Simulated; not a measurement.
# A computed series for HfN: response to strain

Start from HfN in the rock salt structure (space group Fm-3m, No. 225; a = 4.4683 Å; relaxed with 0.1 eV smearing). Axes: x, y, z lie along the cube axes.

Strains are applied to the cell and any free atomic positions relax.

The values are results of LDA, no SOC, not measurements.

Candidates:
(a) uniaxial strain ε_zz = −1.00 %
(b) uniaxial strain ε_zz = +0.50 %
(c) uniaxial strain ε_zz = −2.50 %
(d) uniaxial strain ε_zz = +2.00 %

Notes on the quantities. energy relative to the base: free energy F.

**Question.** Order them by energy relative to the base, highest first.

**Answer.** (c) uniaxial strain ε_zz = −2.50 % (+16 meV/atom), (d) uniaxial strain ε_zz = +2.00 % (+8.7 meV/atom), (a) uniaxial strain ε_zz = −1.00 % (+2.4 meV/atom), (b) uniaxial strain ε_zz = +0.50 % (+0.6 meV/atom)

Stability against distortions was not tested. All final runs are without spin polarisation. An odd electron count without spin: HfN.
